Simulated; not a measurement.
BaO (Fm-3m), PBEsol with spin-orbit coupling, rigid bands: Condition of this run: spin-orbit coupling switched on. band gap 1.80 eV, N_c = 3.27e19 cm⁻³ and N_v = 1.36e20 cm⁻³ at 300 K, conductivity masses of 0.501 mₑ (electrons) and 1.01 mₑ (holes). Take k_BT = 0.02585 eV.

**Question.** What thermal injection velocity √(2k_BT/πm) limits a ballistic channel?

**Answer.** 7.60e6 cm/s for electrons and 5.35e6 cm/s for holes, a ratio of √(m_h/m_e) = 1.42, for dilute carriers.

**Question.** Find the intrinsic carrier density and the intrinsic Fermi level.

**Answer.** n_i = √(N_c N_v) exp(−E_g/2k_BT) = 6.67e19 × exp(−34.81) = 5.1e4 cm⁻³. The level lies (k_BT/2) ln(N_v/N_c) = 18 meV from mid-gap (positive towards the conduction band). Each 0.1 eV added to the gap lowers n_i by a factor of 6.9.

**Question.** What built-in voltage has an abrupt junction with N_A = 1e17 and N_D = 1e18 cm⁻³, all dopants ionised?

**Answer.** V_bi = E_g/e − (k_BT/e) ln(N_c N_v/(N_A N_D)) = 1.80 − 0.02585 × 10.70 = 1.52 V. It follows the computed gap one for one.

Rigid, parabolic bands with the computed gap; masses take one relaxation time for all states.
